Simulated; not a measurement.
S on the 1x1 (111) surface of fcc Ni, ferromagnetic, one in a 2x1 cell, started at the site 'hollow Ni-Ni-Ni over Ni at depth 4.0 Å'

All values below come from PBE (plane waves to 420 eV, PAW).

Model: 9-atom slab, 6.0 Å thick at the start under the adsorbate (thin: gaps and levels are the slab's own), 7x14x1 mesh, Fermi-Dirac 0.1 eV, dipole correction, 4 atoms held, the rest relaxed; start symmetry kept, larger cells not searched; spin-polarised, no spin-orbit, no U, no dispersion correction. At the end it is bonded to 3 Ni. In PBE it is, or lies within 0.03 eV of, the lowest of the starts that converged.

| Property | Result |
|---|---|
| adsorption energy against ⅛ S8(g) | -1.23 eV |
| work function of the top face | 4.91 eV |
| change of the work function | -0.16 eV |
| change of the step from the bottom to the top vacuum level, against the clean slab | -0.15 eV |
| energy released by relaxation | 0.20 eV |
| height of the binding atom over the mean of the host atoms within 0.3 Å of the top one | 1.641 Å |
| magnetic moment of the cell | 4.47 μB |
| nearest host atoms of the binding atom | one Ni at 2.15 Å, two Ni at 2.21 Å (periodic images of each other) |
| largest move of a host atom | 0.09 Å |
| cost | around 11 core-minutes (rough) |

A negative adsorption energy means that the adsorbate is more stable on the surface than in its reference.
